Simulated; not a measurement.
Take ZnCu2GeS4 (space group I-4, No. 82; a = 5.267 Å, c = 10.485 Å) as the base.

Now apply this change: full substitution Zn → Re; the structure is relaxed again.

Levels (PAW, earlier PAW set): PBEsol (420 eV, no SOC); PBEsol+SOC (420 eV, spin-orbit coupling included).

The geometry is relaxed with PBEsol.

| Property | Value |
|---|---|
| PBEsol pressure | 0.0 GPa |

Q: How does going to PBEsol+SOC change the pressure?

A: The pressure goes from zero to 0.3 GPa.

Single points use the geometry relaxed with PBEsol. Differences between runs with and without spin-orbit coupling are approximate. Whether these cells are dynamically stable was not tested. As relaxed here, ReCu2GeS4 is a hypothetical phase, not in the database extracts checked. The runs without spin-orbit coupling are not spin-polarised. An odd electron count without spin: ReCu2GeS4. ReCu2GeS4 has a high density of states at the Fermi level and may be magnetic at this level.
